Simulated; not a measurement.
A structure of WS2 on SiC-ML (WS2 trigonal-prismatic (1H); facing atoms over hollows or bridges; SiC-ML a predicted or substrate-bound sheet, here free; layers strained to one cell) off equilibrium:

```xyz
5
Lattice="3.0912 0.0000 0.0000 -1.5456 2.6771 0.0000 0.0000 0.0000 24.4900" Properties=species:S:1:pos:R:3 pbc="T T T"
Si     0.0000     1.7847     9.0000
C      1.5456     0.8924     9.0000
S      0.0000     0.0000    12.3500
W      0.0000     1.7847    13.9200
S      0.0000     0.0000    15.4900
```

All values below come from PBE+D3(BJ) (plane waves to 420 eV, PAW). Spin–orbit coupling is left out. Its k-point mesh 12×12×1, Fermi–Dirac width 0.01 eV. A dipole correction is on.

Question: What forces act on the atoms (eV/Å, in the order given)?

Answer: 
| atom | Fx | Fy | Fz |
|---|---|---|---|
| Si1 | 0.000 | 0.000 | 0.096 |
| C2 | 0.000 | 0.000 | -0.032 |
| S3 | 0.000 | 0.000 | -0.677 |
| W4 | 0.000 | 0.000 | -0.043 |
| S5 | 0.000 | 0.000 | 0.655 |
